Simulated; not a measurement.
**Pressure series in MoS2**

Consider MoS₂ in the 3R-MoS2 type structure (space group R3m, No. 160; a = 3.1156 Å, c = 17.3564 Å (hexagonal axes); layered, stacked along the Cartesian z axis).

Cell and atoms are relaxed at each pressure.

The values are results of PBEsol-D3(BJ), spin-orbit coupling left out, not measurements.

Computed cases, in order: pressure −1 GPa; 0 GPa (base); pressure 3 GPa; pressure 7 GPa; pressure 15 GPa; pressure 30 GPa; pressure 50 GPa; pressure 75 GPa; pressure 100 GPa.

**Question.** Between which two neighbouring cases does the band gap open or close?

**Answer.** Between pressure 7 GPa (0.15 eV) and pressure 15 GPa (zero). The whole series: pressure −1 GPa: 0.58 eV; 0 GPa (base): 0.50 eV; pressure 3 GPa: 0.33 eV; pressure 7 GPa: 0.15 eV; pressure 15 GPa: zero; pressure 30 GPa: zero; pressure 50 GPa: zero; pressure 75 GPa: zero; pressure 100 GPa: zero.

A case with no gap was solved on a k-mesh chosen for an insulator, which is coarse for it. Load acts through the strain it causes; cell and atoms are relaxed under it. Stability against distortions was not tested. No other phases were tried under pressure. The final runs are not spin-polarised. A zero or small gap of MoS2 under pressure 7 GPa, MoS2 under pressure 15 GPa and MoS2 under pressure 30 GPa can be the functional's error rather than a property of the material.
